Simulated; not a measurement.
## AlP with two functionals, x(B) = 0.5, 4 atoms, R3m

Take AlP in the zinc blende structure (space group F-43m, No. 216; a = 5.5078 Å) as the base.

(Cell as relaxed with PBE.)

Levels (PAW): PBE (420 eV, no SOC); r2SCAN (500 eV, without spin-orbit coupling).

Each level relaxes its own structure.

```csv
base,PBE,r2SCAN
volume per atom,20.88 Å³,20.56 Å³
lattice parameter a,5.508 Å,5.479 Å
band gap,1.63 eV,1.93 eV
```

One thing is altered: a fraction x = 0.5 of the Al sites is given to B, ordered in a cell of 4 atoms (starting symmetry R3m) and fully relaxed.

| quantity | PBE | r2SCAN |
|---|---|---|
| mixing energy | +0.302 eV/atom | +0.317 eV/atom |
| band gap | 0.62 eV | 0.90 eV |
| valence-band top at Γ (three highest levels, from the VBM) | 0.00, 0.00, -0.90 eV | 0.00, 0.00, -0.87 eV |
| shortest interatomic distance | 1.976 Å | 1.973 Å |

PBE's mixing energy lies 0.0153 eV/atom below r2SCAN's; PBE's band gap lies 0.28 eV below r2SCAN's; PBE's shortest interatomic distance lies 0.003 Å above r2SCAN's (0.1 %). Neither level is exact; r2SCAN is the comparison here, not a measurement.

These are small ordered cells, not random alloys; other orderings at the same x differ. Whether these cells are dynamically stable was not tested.
